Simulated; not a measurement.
Bader charge (e) of the atoms of the slab's upper half, from the top down, for a constructed model of the (111) surface of fcc Cu, a pseudomorphic layer of Re in the host's stacking (bottom of the slab: a bare face, its two planes held).

These are PBE (plane waves to 420 eV, PAW) values and carry that method's errors.

Model: 7-atom slab, 13.0 Å thick at the start with caps and adatoms (thin: gaps and levels are the slab's own), 17x17x1 mesh, Fermi-Dirac 0.1 eV, dipole correction, 2 atoms held, the rest relaxed; symmetry of the start imposed; no spin, no spin-orbit, no U. In PBE it is, or lies within 0.01 eV a 1x1 cell of, the lowest of the 2 structures of its composition computed so far; subsurface sites and larger cells were not tried.

Task: The atoms and their depths (Å) are Re7 0.00, Cu6 2.24, Cu5 4.35, Cu4 6.45. Give the Bader charge (e) of each.

Result: Re7 -0.03, Cu6 0.04, Cu5 -0.01, Cu4 0.00.
